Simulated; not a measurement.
## hcp Ti (0 0 1) on LaWN3 (0 0 1) (film strained to the substrate, started from cuts of the bulks and a machine-learned relaxation)

A periodic stack without vacuum, hcp Ti (0 0 1) on LaWN3 (0 0 1) (film strained to the substrate, started from cuts of the bulks and a machine-learned relaxation): substrate slab La6W6N18, film Ti16, surface cells [[-1, -1], [0, -1]] and [[-2, -2], [0, -2]], film strained by -3.0 and -3.0 %, outermost planes W/LaN and Ti/Ti as cut, which need not be the usual terminations and can put a slab off its formula.

The start was prepared with a machine-learned potential, and the result is one local minimum, with the in-plane cell held and forces under 0.04 eV/Å; the film can end far from its bulk form.

Method: PBE (plane waves to 420 eV, PAW). Spin–orbit coupling is left out; the runs are not spin-polarised. Its k-point mesh 5×5×1, Fermi–Dirac width 0.05 eV.

| Item | Value |
|---|---|
| interface area | 28.2 Å² |
| period | 23.70 Å |
| height gaps between the outermost atoms at the two interfaces (at each, a single Ti atom that has moved out of its layer towards the substrate) | 0.89 and 0.60 Å |
| La–Ti contacts across the interfaces within 1.22 times the sum of covalent radii | 13, mean 3.61 Å |
| N–Ti contacts across the interfaces within 1.22 times the sum of covalent radii | 12, mean 2.07 Å |
| Ti–W contacts across the interfaces within 1.22 times the sum of covalent radii | 10, mean 3.15 Å |

```yaml
crystal:
  lattice:
    - [5.70229, 0.00054, 0.01174]
    - [2.85110, 4.93778, -0.09554]
    - [1.69938, 1.54017, 23.67549]
  atoms:
    - { symbol: La, position: [0.67461, 0.57244, 0.10047] }
    - { symbol: La, position: [0.61835, 0.51144, 0.38480] }
    - { symbol: W, position: [0.64708, 0.54216, 0.24099] }
    - { symbol: W, position: [0.58899, 0.47989, 0.53264] }
    - { symbol: N, position: [0.79493, 0.62161, 0.48498] }
    - { symbol: N, position: [0.27080, 0.68662, 0.48457] }
    - { symbol: N, position: [0.72972, 0.16245, 0.48474] }
    - { symbol: N, position: [0.89515, 0.30093, 0.59285] }
    - { symbol: N, position: [0.40773, 0.31379, 0.59260] }
    - { symbol: N, position: [0.42079, 0.78817, 0.59261] }
    - { symbol: La, position: [0.97080, 0.86482, 0.28976] }
    - { symbol: La, position: [0.91963, 0.80882, 0.55754] }
    - { symbol: W, position: [0.94305, 0.83561, 0.42802] }
    - { symbol: W, position: [0.99906, 0.89607, 0.14472] }
    - { symbol: N, position: [0.19741, 0.04036, 0.08018] }
    - { symbol: N, position: [0.69475, 0.09358, 0.08110] }
    - { symbol: N, position: [0.14369, 0.59240, 0.08083] }
    - { symbol: N, position: [0.32553, 0.68322, 0.18513] }
    - { symbol: N, position: [0.78789, 0.75808, 0.18556] }
    - { symbol: N, position: [0.86266, 0.22128, 0.18510] }
    - { symbol: La, position: [0.26806, 0.15950, 0.47346] }
    - { symbol: La, position: [0.32225, 0.21791, 0.19876] }
    - { symbol: W, position: [0.35262, 0.25134, 0.04740] }
    - { symbol: W, position: [0.29493, 0.18868, 0.33482] }
    - { symbol: N, position: [0.50662, 0.33087, 0.28543] }
    - { symbol: N, position: [0.97117, 0.40071, 0.28548] }
    - { symbol: N, position: [0.43632, 0.86554, 0.28546] }
    - { symbol: N, position: [0.61824, 0.97719, 0.38477] }
    - { symbol: N, position: [0.08400, 0.04538, 0.38471] }
    - { symbol: N, position: [0.15190, 0.51161, 0.38471] }
    - { symbol: Ti, position: [0.71518, 0.14475, 0.65444] }
    - { symbol: Ti, position: [0.71772, 0.60773, 0.65377] }
    - { symbol: Ti, position: [0.23374, 0.12570, 0.63039] }
    - { symbol: Ti, position: [0.25230, 0.61020, 0.65451] }
    - { symbol: Ti, position: [0.54573, 0.43504, 0.75489] }
    - { symbol: Ti, position: [0.53252, 0.94388, 0.74715] }
    - { symbol: Ti, position: [0.05341, 0.42405, 0.74732] }
    - { symbol: Ti, position: [0.04324, 0.93479, 0.75284] }
    - { symbol: Ti, position: [0.66401, 0.07442, 0.84913] }
    - { symbol: Ti, position: [0.68925, 0.58361, 0.85060] }
    - { symbol: Ti, position: [0.14869, 0.04367, 0.86701] }
    - { symbol: Ti, position: [0.18514, 0.55380, 0.84892] }
    - { symbol: Ti, position: [0.52710, 0.41712, 0.94369] }
    - { symbol: Ti, position: [0.52172, 0.92366, 0.94722] }
    - { symbol: Ti, position: [0.02595, 0.42765, 0.94690] }
    - { symbol: Ti, position: [0.02514, 0.92536, 0.02213] }
```
